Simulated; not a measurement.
Starting geometry of a relaxation of a model of amorphous In16Zn8O32, as a machine-learned potential (CHGNet) left it. It is a model cell: composition and starting density were chosen by hand, and all elements were melted together.

```
CELL_PARAMETERS angstrom
      9.35836     0.00000     0.00000
      0.00000     9.35836     0.00000
      0.00000     0.00000     9.35836
ATOMIC_POSITIONS crystal
  In 0.65382 0.13480 0.57496
  In 0.23448 0.96329 0.74582
  In 0.23901 0.11292 0.07881
  In 0.98628 0.08495 0.49842
  In 0.65633 0.30152 0.26987
  In 0.98335 0.74799 0.83288
  In 0.65520 0.65813 0.08404
  In 0.95426 0.46563 0.03229
  In 0.16619 0.34283 0.75438
  In 0.81287 0.74723 0.45603
  In 0.88979 0.14180 0.87561
  In 0.56509 0.01108 0.99146
  In 0.57622 0.32279 0.86864
  In 0.13316 0.52876 0.37887
  In 0.84925 0.45433 0.66398
  In 0.25994 0.75450 0.12318
  Zn 0.30995 0.20449 0.42473
  Zn 0.91772 0.90922 0.15389
  Zn 0.46744 0.65510 0.40582
  Zn 0.61610 0.78178 0.70475
  Zn 0.37071 0.42021 0.16560
  Zn 0.53805 0.94241 0.33230
  Zn 0.45054 0.44596 0.57565
  Zn 0.38324 0.62851 0.83559
  O  0.79928 0.36924 0.88332
  O  0.52918 0.25085 0.07814
  O  0.49474 0.44867 0.35421
  O  0.42878 0.59508 0.06041
  O  0.24624 0.26799 0.23676
  O  0.00009 0.96279 0.75653
  O  0.80553 0.19944 0.41542
  O  0.92571 0.54499 0.45840
  O  0.20751 0.05879 0.54213
  O  0.37592 0.41548 0.80692
  O  0.65178 0.90936 0.53743
  O  0.97143 0.24711 0.66447
  O  0.46407 0.65330 0.62812
  O  0.78771 0.04150 0.05860
  O  0.94063 0.90483 0.36833
  O  0.63412 0.36029 0.63894
  O  0.07913 0.25415 0.95779
  O  0.03285 0.52477 0.80476
  O  0.41536 0.94457 0.15342
  O  0.76430 0.46949 0.16222
  O  0.35618 0.09015 0.87971
  O  0.22515 0.76710 0.86201
  O  0.24070 0.38780 0.53240
  O  0.80885 0.68932 0.68357
  O  0.51041 0.14130 0.39595
  O  0.13241 0.54401 0.15007
  O  0.66460 0.10920 0.79963
  O  0.87891 0.71416 0.03228
  O  0.63195 0.74982 0.29919
  O  0.58220 0.79542 0.90987
  O  0.27307 0.70395 0.34939
  O  0.11662 0.92782 0.09553
```

These are PBE, scalar-relativistic without spin-orbit coupling (plane waves to 420 eV, PAW) values and carry that method's errors. Sampling: the zone centre alone; Fermi-Dirac width 0.02 eV; no spin polarisation. The cell may change its volume, not its shape.

Cut-offs for bonds: In-In 3.12 Å, In-Zn 2.90 Å, In-O 2.66 Å, Zn-Zn 2.68 Å, Zn-O 2.58 Å, O-O 1.58 Å. Two cations that share two anions don't count as bonded, nor two that share one unless they lie closer than In-In 3.04 Å, In-Zn 2.82 Å, Zn-Zn 2.61 Å.

Question: What does the relaxation do?

Answer: The energy falls by 9 meV/atom in 8 steps, and the largest force component goes from 0.44 to 0.017 eV/Å. Self-consistency was reached. The volume changes by -3.6 %, to 789.8 Å³ (the energy change holds a step of up to some meV/atom where a fresh plane-wave basis is taken at the new cell). Stress components of up to 1.0 GPa stay. Mean coordination at one set of cut-offs (metal atoms count anions alone where O, N, F or Cl are present): In 5.12 to 5.19, Zn 4.38 to 4.38, O 3.66 to 3.69.

Question: Which 12 atoms move most, and how (Å, apart from the cell's own change and a common shift)?

Answer: 
| atom | dx | dy | dz |
|---|---|---|---|
| O39 | 0.13 | -0.07 | -0.01 |
| O29 | -0.13 | 0.01 | 0.06 |
| O56 | -0.02 | 0.00 | -0.13 |
| O30 | -0.06 | 0.00 | -0.10 |
| O46 | -0.03 | -0.02 | -0.11 |
| O44 | 0.05 | 0.00 | 0.09 |
| O31 | 0.07 | -0.04 | -0.05 |
| O54 | -0.08 | -0.05 | -0.02 |
| Zn24 | 0.06 | 0.07 | 0.00 |
| O37 | 0.01 | 0.07 | -0.05 |
| In4 | 0.04 | -0.07 | 0.04 |
| O26 | -0.08 | -0.01 | 0.03 |
